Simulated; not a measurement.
## InAgTe2: response to strain

Take InAgTe2 in the chalcopyrite structure (space group I-42d, No. 122; a = 6.569 Å, c = 12.999 Å) as the base. Axes: x, y, z lie along a, b, c of the conventional cell.

Strains are applied to the cell and any free atomic positions relax.

Calculations: DFT with PBE, PAW potentials and a 420 eV plane-wave cutoff, no spin-orbit coupling.

Candidates:
(a) tensor shear ε_xz = +2.00 %
(b) tensor shear ε_xz = +0.80 %
(c) tensor shear ε_xz = +1.20 %
(d) tensor shear ε_xz = +1.60 %

Notes on the quantities. energy relative to the base: free energy F.

### Question
Order them by energy relative to the base, highest first.

### Answer
(a) tensor shear ε_xz = +2.00 % (+3.3 meV/atom), (d) tensor shear ε_xz = +1.60 % (+2.1 meV/atom), (c) tensor shear ε_xz = +1.20 % (+1.2 meV/atom), (b) tensor shear ε_xz = +0.80 % (+0.5 meV/atom)

Stability against distortions was not tested. The final runs are not spin-polarised.
